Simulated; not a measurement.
Start from Mg2Si (space group Fm-3m, No. 225; a = 6.3379 Å).

It is then changed as follows: an isotropic linear strain of −5.70 %; the atoms relax in the strained cell.

Levels (PAW): r2SCAN (500 eV, without spin-orbit coupling); HSE06 (420 eV, no SOC).

The geometry is relaxed with r2SCAN.

| Quantity | Value |
|---|---|
| r2SCAN lowest conduction level above the VBM at special points | X 0.21 eV; U 1.03 eV; K 1.03 eV; Γ 3.14 eV |

Task: How does going to HSE06 change the lowest conduction level above the VBM at special points?

Result: The lowest conduction level above the VBM at special points becomes X 0.33 eV; U 1.19 eV; K 1.19 eV; Γ 3.47 eV (r2SCAN: X 0.21 eV; U 1.03 eV; K 1.03 eV; Γ 3.14 eV).

Single points use the geometry relaxed with r2SCAN. The hybrid gap comes from the SCF mesh plus the semilocal run's edge points and a few special points and is an upper bound. The levels and masses belong to the bands next to the band gap. Whether these cells are dynamically stable was not tested.
